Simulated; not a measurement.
A (111) superlattice of 4 double layers of BeS and 5 of ZnO (both in the zinc blende type), in-plane lattice that of ZnO; the cell holds Be4S4Zn5O5 (ZnO held in this type, which need not be the stable form). The layers are 11.5 Å (BeS) and 13.3 Å (ZnO) thick, and the averaged potential energy of an electron has a slope of -1.8 MV/cm × e in BeS.

The numbers are results of PBE (plane waves to 420 eV, PAW), not measurements. Spin–orbit coupling is left out. Its k-point mesh 9×9×1, Fermi–Dirac width 0.01 eV. The superlattice comes out metallic, its bands overlapping by 0.17 eV, so free charge screens part of the field and the slopes aren't those of an insulating stack.

**Question.** If the potential steps at the two interfaces cancelled, what slope would periodicity ask of ZnO, and what drop builds up across BeS?

**Answer.** The potential must return over a period, so the slope in ZnO would be −(-1.8) × 11.5 / 13.3 = +1.6 MV/cm × e if the steps at the two interfaces cancelled. The supercell shows +3.1. The two interfaces are bonded differently (Zn–S at one, Be–O at the other), so their steps need not cancel, and free charge can also bend the potential within the layers, so the gap between the two slopes can't be put down to the steps alone. The drop across BeS is 0.21 eV.
